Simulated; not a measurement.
System: CdS (Fm-3m, No. 225, 2 atoms in the cell; start mp-370; high-pressure phase). Method: PBEsol (plane waves, PAW).

Numerical settings: plane-wave cutoff 520 eV, 12×12×12 k mesh, Fermi–Dirac smearing 0.01 eV, scalar-relativistic PAW data made under PBE.

Cell (relaxed with PBEsol):

```
CELL_PARAMETERS angstrom
      0.00000     2.69853     2.69853
      2.69853     0.00000     2.69853
      2.69853     2.69853     0.00000
ATOMIC_POSITIONS crystal
  Cd 0.00000 0.00000 0.00000
  S  0.50000 0.50000 0.50000
```

Q: Estimate the band gap and smallest direct gap on the k points sampled that the calculation returns.

A: 
- band gap: 0.13 eV
- smallest direct gap on the k points sampled: 1.84 eV

Spin–orbit coupling is not included.

Computed values are for the static lattice.

A start named mp-… is a Materials Project structure, which need not be a measured phase.
